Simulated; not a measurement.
Take CdS in the wurtzite structure (space group P6_3mc, No. 186; a = 4.196 Å, c = 6.830 Å) as the base. Axes: x lies along a and z along c of the hexagonal cell.

Level of theory: Kohn–Sham DFT with the PBE functional, run with PAW and 420 eV plane waves, spin-orbit coupling left out.

For the base:

* **Electron mass**: 0.12 mₑ along c, 0.13 mₑ across (at Γ)

It is then changed as follows: a pure shear with ε_xz = ε_zx = 0.0033, atoms relaxed at fixed cell.

### Question
Estimate the effect on the electron mass and stress.

### Answer
The electron mass goes from 0.12 mₑ along c, 0.13 mₑ across (at Γ) to 0.12 mₑ along z, 0.13 mₑ across (at Γ); the stress (xx, yy, zz, yz, xz, xy; compression positive) is (0.00, 0.00, -0.01, 0.00, -0.10, 0.00) GPa.

The levels and masses belong to the bands next to the band gap. The cells carry an imposed strain or load. Effective masses come from finite differences of ±0.01 Å⁻¹. Stability against distortions was not tested.
